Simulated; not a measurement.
Start from TlBr in the CsCl type structure (space group Pm-3m, No. 221).

```
TlBr
1.0
    3.91453     0.00000     0.00000
    0.00000     3.91453     0.00000
    0.00000     0.00000     3.91453
Tl Br
1 1
Direct
  0.00000   0.00000   0.00000
  0.50000   0.50000   0.50000
```

Cartesian axes are those of the cell as printed.

Calculations: Kohn–Sham DFT with the PBEsol functional, run with PAW and 420 eV plane waves, scalar-relativistic without spin-orbit coupling.

Before the change:

Band gap: 1.59 eV
Smallest direct gap: 1.59 eV

It is then changed as follows: the cell is compressed by 1.00 % along z with no lateral relaxation, atoms relaxed at fixed cell.

Q: Estimate the effect on the stress, band gap and smallest direct gap.

A: The stress (xx, yy, zz, yz, xz, xy; compression positive) comes out as (0.19, 0.19, 0.44, 0.00, 0.00, 0.00) GPa; the band gap drops by 0.08 eV, from 1.59 eV to 1.51 eV; the smallest direct gap decreases by 0.05 eV to 1.54 eV.

With Tl present, leaving out spin-orbit coupling can change the band edges. The cells carry an imposed strain or load. No phonon test of stability was made.
